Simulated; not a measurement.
Consider a (001) superlattice of 6 layers of ScN and 6 of TiN (both in the rock salt type), in-plane lattice that of TiN strained by -3 %; the cell holds Sc6N12Ti6.

Computed with PBE (plane waves to 420 eV, PAW). No spin–orbit coupling; the runs are not spin-polarised. Its k-point mesh 13×13×2, Fermi–Dirac width 0.05 eV.

Question: Predict its period.

Answer: 
```
Property                                                                                                                                                                             Result
----------------------------------------------------------------------  -------------------------------------------------------------------------------------------------------------------
period                                                                                                                                                                              27.15 Å
in-plane lattice vector                                                                                                                                                             2.913 Å
strain of bulk TiN held on this lattice, in plane and along the normal                                                                                                -3.01 %, then +1.35 %
band offsets                                                            not given, since the middle of a layer isn't like its bulk (the averaged potential bends, or planes rumple or pair)
```
